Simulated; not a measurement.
# Unnamed-code run on InCuS₂ (I-42d, 8 atoms in the cell): self-consistent single point

Computed with PBE, PAW files (plane waves; the unnamed code).

The input file:

Unnamed-code input:
```yaml
# InCuS2
crystal:
  lattice:
    - [-2.748055, 2.748055, 5.538607]
    - [2.748055, -2.748055, 5.538607]
    - [2.748055, 2.748055, -5.538607]
  atoms:
    - { symbol: In, position: [0.500000, 0.500000, 0.000000] }
    - { symbol: In, position: [0.250000, 0.750000, 0.500000] }
    - { symbol: Cu, position: [0.750000, 0.250000, 0.500000] }
    - { symbol: Cu, position: [0.000000, 0.000000, 0.000000] }
    - { symbol: S, position: [0.875000, 0.903800, 0.528800] }
    - { symbol: S, position: [0.096200, 0.625000, 0.971200] }
    - { symbol: S, position: [0.375000, 0.346200, 0.471200] }
    - { symbol: S, position: [0.653800, 0.125000, 0.028800] }
kpoints:
  mp_grid: { grid: [5, 5, 5] }
hamiltonian:
  xc: pbe
  pseudopotentials: { paw: { folder: ./paw }, kind: paw }
scf:
  occupations: { method: gaussian, width: 0.0147 Ry }
output:
  forces: true
  eigenvalues: true
  stress: true
```

Output, abridged:

```
WARN basis.ecutwfc = 420 eV, the default
Pseudopotentials: kind: paw
Pseudopotential: In, paw, valence charge 13
Pseudopotential: Cu, paw, valence charge 19
Pseudopotential: S, paw, valence charge 6
Crystal: 8 atoms, lattice volume = 167.306 Å³
Basis set: ecut = 420 eV, 3275 PW (Γ), exchange–correlation on 96×96×96 points (8 copies of the dense FFT grid, shifted against one another)
Bands: 53, of which v1, the nominal top of the filled ones, is band 44 counted from 1 (43 counted from 0)
Symmetry: 8 space group operations
Space group: I-42d (ITA 122), of the structure as read, at distance tolerance 5.5e-5 Å
k-points: 18 of 125 (time reversal used)
Initial density: superposition of atomic densities (chi_scale 0.1, normalization cell, long waves kept (reshape's long-wave potential 0.01 eV rms))
Initial wavefunctions: pseudopotential atomic-orbital guess
Eigensolver: davidson
Functional: x = pbe(κ = 0.804, μ = 0.2195149727645171), c = pbe(β = 0.06672455060314922)
SCF iter   1: F=—  HF=-28058.724447 eV  |F-HF|=—  |Δ(HF+E_count)|=         —  Δρ=4.67e-2  dr2=2.52e0  ethr=3.10e-3  ⟨swp⟩=7.6  Hψ=3968  notcnv=0
all-band conjugate gradients solve this SCF's bands
preconditioner: auto → Resta (q_TF=auto, 2.451 Å⁻¹)
SCF iter   2: F=—  HF=-28058.414055 eV  |F-HF|=—  |Δ(HF+E_count)|=   3.10e-1  Δρ=1.83e-2  dr2=5.11e-1  ethr=2.87e-3  ⟨swp⟩=2.0  Hψ=1358  notcnv=0  defer=2
SCF iter   3: F=—  HF=-28058.375370 eV  |F-HF|=—  |Δ(HF+E_count)|=   3.87e-2  Δρ=1.92e-2  dr2=3.76e-1  ethr=5.81e-4  ⟨swp⟩=2.0  Hψ=1629  notcnv=0  defer=2
SCF iter   4: F=—  HF=-28058.303745 eV  |F-HF|=—  |Δ(HF+E_count)|=   7.16e-2  Δρ=2.50e-3  dr2=1.05e-2  ethr=4.27e-4  ⟨swp⟩=2.0  Hψ=1361  notcnv=0  defer=61
SCF iter   5: F=—  HF=-28058.310611 eV  |F-HF|=—  |Δ(HF+E_count)|=   6.87e-3  Δρ=9.02e-4  dr2=2.10e-3  ethr=1.19e-5  ⟨swp⟩=2.0  Hψ=1290  notcnv=0  defer=61
SCF iter   6: F=—  HF=-28058.311931 eV  |F-HF|=—  |Δ(HF+E_count)|=   1.32e-3  Δρ=1.96e-4  dr2=5.88e-5  ethr=2.38e-6  ⟨swp⟩=2.0  Hψ=1362  notcnv=0  defer=61
SCF iter   7: F=—  HF=-28058.312023 eV  |F-HF|=—  |Δ(HF+E_count)|=   9.18e-5  Δρ=1.22e-4  dr2=2.06e-5  ethr=6.69e-8  ⟨swp⟩=2.0  Hψ=1686  notcnv=0  defer=61
SCF iter   8: F=—  HF=-28058.312062 eV  |F-HF|=—  |Δ(HF+E_count)|=   3.86e-5  Δρ=2.08e-5  dr2=7.95e-7  ethr=2.34e-8  ⟨swp⟩=2.0  Hψ=1542  notcnv=0  defer=61
SCF iter   9: F=—  HF=-28058.312062 eV  |F-HF|=—  |Δ(HF+E_count)|=   4.38e-7  Δρ=6.83e-6  dr2=8.64e-8  ethr=1.14e-10  ⟨swp⟩=13.0  Hψ=4913  notcnv=0
SCF iter  10: F=-28058.312062 eV  HF=-28058.312062 eV  |F-HF|=3.97e-9  |Δ(HF+E_count)|=   1.04e-7  Δρ=1.51e-6  dr2=4.96e-9  ethr=9.81e-11  ⟨swp⟩=6.0  Hψ=3488  notcnv=0
SCF 1 converged in 10 iterations: F = -28058.312062 eV  dr2 = 4.96e-9
SCF converged after 10 iterations
Free energy (F): -28058.312062 eV
Harris-Foulkes:  -28058.312062 eV  (|F-HF|=3.97e-9)
Internal energy: -28058.308090 eV  (E = F + TS)
E sigma→0 (E₀):  -28058.310076 eV
Entropy (-TS):   -0.003972 eV (-0.497 meV/atom)
Fermi energy:    8.402048 eV
--- Per-component energies (eV) ---
  E_band       = -1089.182436
  E_kinetic    = 1384.624684
  E_local      = -15523.381869  (includes V_loc(G=0)·N_el)
  E_nonlocal   = 2585.668483
  E_hartree    = 6620.702557
  E_xc         = -777.468800
  E_vxc        = -685.327877  (∫ρ·V_xc dr)
  E_paw        = -14492.882702  (= ΣΔE_a)
  E_vpaw       = -2092.173529  (= ΣTr[D̂ρ^β])
  E_aug_tail   = 0.002193  (compensation charges beyond the density's cutoff)
  E_ewald      = -7855.572636
  E_smearing   = -0.003972  (= −TS)
  E_closure    = -0.000000  (closes the sum)
  Σ components = -28058.312062   (vs F -28058.312062, Δ=0.00e0)
--- Forces (eV/Å), atoms counted from 1 ---
  atom   1  In     0.00000000     0.00000000    -0.00000000
  atom   2  In     0.00000000    -0.00000000    -0.00000000
  atom   3  Cu     0.00000000     0.00000000     0.00000000
  atom   4  Cu     0.00000000    -0.00000000     0.00000000
  atom   5  S      0.15674301    -0.00000000     0.00000000
  atom   6  S      0.00000000    -0.15674301     0.00000000
  atom   7  S     -0.15674301     0.00000000     0.00000000
  atom   8  S     -0.00000000     0.15674301    -0.00000000
  max |Σ_I F_I| component: 5.40e-17 eV/Å
--- Stress (GPa, compression-positive) ---
        3.288322      -0.000000       0.000000
       -0.000000       3.288322      -0.000000
        0.000000       0.000000       3.234383
  P = ⅓ Tr σ = 3.2703 GPa (32.703 kbar)
  The stress holds the Pulay correction. Without it, at fixed plane waves, as pw.x and ABINIT print it: P = 3.2222 GPa
--- Band table (eV; the first three rows and the last of 18) ---
  k-point 0: bands = ["-103.4172", "-103.4172", "-60.8333", "-60.8332", "-60.8054", "-60.8054", "-60.8053", "-60.8053", "-7.0824", "-7.0704", "-7.0704", "-6.7444", "-6.7184", "-6.7184", "-6.6412", "-6.6374", "-6.6090", "-6.5989", "-6.0875", [...]
  k-point 1: bands = ["-103.4172", "-103.4172", "-60.8333", "-60.8332", "-60.8054", "-60.8054", "-60.8053", "-60.8053", "-7.0966", "-7.0916", "-7.0515", "-6.7835", "-6.7394", "-6.7243", "-6.6357", "-6.6294", "-6.6082", "-6.6005", "-5.7979", [...]
  k-point 2: bands = ["-103.4172", "-103.4172", "-60.8333", "-60.8332", "-60.8053", "-60.8053", "-60.8053", "-60.8053", "-7.1217", "-7.1125", "-6.9885", "-6.8873", "-6.7386", "-6.7335", "-6.6230", "-6.6152", "-6.6097", "-6.6077", "-5.1806", [...]
  k-point 17: bands = ["-103.4172", "-103.4172", "-60.8332", "-60.8332", "-60.8054", "-60.8054", "-60.8053", "-60.8053", "-7.1061", "-7.0851", "-6.9811", "-6.9442", "-6.7037", "-6.6879", "-6.6473", "-6.6455", "-6.5954", "-6.5941", "-5.1778", [...]
```

The run converged in 10 iterations.

The starting cell comes from a database of computed structures (which also holds hypothetical and non-ambient phases and stackings), without a prior relaxation at this level. Its lattice was rescaled by a random factor within 2.5 % of one. Spin polarisation is off. With a pressure of about 3 GPa the cell is away from its equilibrium volume at this level. The unnamed code's pressure includes its estimate of the finite-basis (Pulay) stress. A gap is left out here, as mesh or smearing make it unsure.
